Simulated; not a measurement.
**Element substitutions in Sr**

The parent structure is Sr in the hcp (Mg type) structure (space group P6_3/mmc, No. 194; a = 4.190 Å, c = 6.886 Å).

Each row replaces one element on all its sites; cell and atoms are relaxed.

Calculations: unnamed code, PBEsol, PAW, cutoff 420 eV, no SOC.

| change | density | c/a ratio |
|---|---|---|
| base | 2.78 g/cm³ | 1.643 |
| Sr → Ca | 1.63 g/cm³ | 1.651 |
| Sr → Rb | 1.64 g/cm³ | 1.647 |
| Sr → Ba | 3.94 g/cm³ | 1.635 |

The c/a ratios of Sr and Ba shift with the k-mesh by about as much as the rows differ, so the small differences in c/a show no trend. No phonon test of stability was made. Ba is bcc at room temperature and ambient pressure; hcp is a form that it takes under high pressure, relaxed here at zero pressure. For Rb in this form, whether it has been made was not checked. This is not the structure that Ca has at room temperature and ambient pressure. This is not the structure that Sr has at room temperature and ambient pressure. This is not the structure that Rb has at room temperature and ambient pressure.
